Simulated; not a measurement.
Consider a 28-atom cell of (Si,Ti)3N4 started in the spinel nitride structure, site fractions Si 0.500, Ti 0.500, short-range order +0.33 in the first shell of the mixed sites (0 is random, a negative value favours unlike neighbours), space group Pmm2 at the end, an ordered arrangement that its symmetry holds. Its start:

```yaml
crystal:
  lattice:
    - [0.00000, -4.09451, -4.09451]
    - [0.00000, -4.07903, 4.07903]
    - [-8.14513, 0.00000, 0.00000]
  atoms:
    - { symbol: Ti, position: [0.24354, 0.50000, 0.38342] }
    - { symbol: Si, position: [0.75368, 0.00000, 0.87134] }
    - { symbol: Ti, position: [0.75646, 0.50000, 0.38342] }
    - { symbol: Si, position: [0.24632, 0.00000, 0.87134] }
    - { symbol: Si, position: [0.00000, 0.24783, 0.12163] }
    - { symbol: Ti, position: [0.50000, 0.74969, 0.62445] }
    - { symbol: Si, position: [0.00000, 0.75217, 0.12163] }
    - { symbol: Ti, position: [0.50000, 0.25031, 0.62445] }
    - { symbol: Ti, position: [0.50000, 0.50000, 0.00089] }
    - { symbol: Si, position: [0.00000, 0.00000, 0.50019] }
    - { symbol: Si, position: [0.00000, 0.50000, 0.76486] }
    - { symbol: Ti, position: [0.50000, 0.00000, 0.23104] }
    - { symbol: N, position: [0.00000, 0.23301, 0.88490] }
    - { symbol: N, position: [0.50000, 0.73988, 0.37639] }
    - { symbol: N, position: [0.78553, 0.50000, 0.12937] }
    - { symbol: N, position: [0.24313, 0.00000, 0.63554] }
    - { symbol: N, position: [0.24355, 0.50000, 0.63615] }
    - { symbol: N, position: [0.78352, 0.00000, 0.10272] }
    - { symbol: N, position: [0.50000, 0.21269, 0.87402] }
    - { symbol: N, position: [0.00000, 0.76112, 0.36158] }
    - { symbol: N, position: [0.00000, 0.76699, 0.88490] }
    - { symbol: N, position: [0.50000, 0.26012, 0.37639] }
    - { symbol: N, position: [0.21447, 0.50000, 0.12937] }
    - { symbol: N, position: [0.75687, 0.00000, 0.63554] }
    - { symbol: N, position: [0.75645, 0.50000, 0.63615] }
    - { symbol: N, position: [0.21648, 0.00000, 0.10272] }
    - { symbol: N, position: [0.50000, 0.78732, 0.87402] }
    - { symbol: N, position: [0.00000, 0.23888, 0.36158] }
```

Methods: PBE (plane waves to 420 eV, PAW); HSE06 (plane waves to 420 eV, PAW). Geometries and values that name no level are of the first. Spin–orbit coupling is left out; the runs are not spin-polarised; PBE gaps are too small against experiment. Its k-point mesh 4×4×3, Fermi–Dirac width 0.01 eV. HSE06 ran on meshes of its own (3×3×2); its edges and gaps are taken over the mesh and over extra points off it, mostly where PBE has its edges.

Problem. Predict the alloy's volume, bond lengths and gap.

Solution. volume per atom: 9.71 Å³
N–Ti bonds: 2.019 Å on average, from 1.905 to 2.073 (32)
N–Si bonds: 1.897 Å on average, from 1.775 to 1.974 (32)
PBE gap over the mesh and listed points off it: 0.54 eV
HSE06 gap (3×3×2 mesh): 1.62 eV
